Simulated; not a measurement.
**CuIr2S4, pressure series**

The parent structure is CuIr₂S₄ in the spinel structure (space group Fd-3m, No. 227; a = 9.7826 Å).

Cell and atoms are relaxed at each pressure.

Calculations: PBEsol (plane waves to 420 eV, PAW, scalar-relativistic without spin-orbit coupling).

Notes on the quantities. enthalpy: H = E + PV relative to the base's energy.

```tsv
variant	lattice parameter a	enthalpy
base	9.783 Å	–
pressure −2 GPa	9.835 Å	-0.21 eV/atom
pressure −1 GPa	9.808 Å	-0.10 eV/atom
pressure 0.3 GPa	9.777 Å	+0.03 eV/atom
pressure 0.7 GPa	9.765 Å	+0.07 eV/atom
pressure 1.5 GPa	9.746 Å	+0.16 eV/atom
pressure 3 GPa	9.712 Å	+0.31 eV/atom
pressure 5 GPa	9.669 Å	+0.51 eV/atom
pressure 7.5 GPa	9.620 Å	+0.76 eV/atom
pressure 10 GPa	9.574 Å	+1.01 eV/atom
```

Load acts through the strain it causes; cell and atoms are relaxed under it. Stability against distortions was not tested. Competing high-pressure phases were not computed. All final runs are without spin polarisation.

The program is a code for electronic structure.
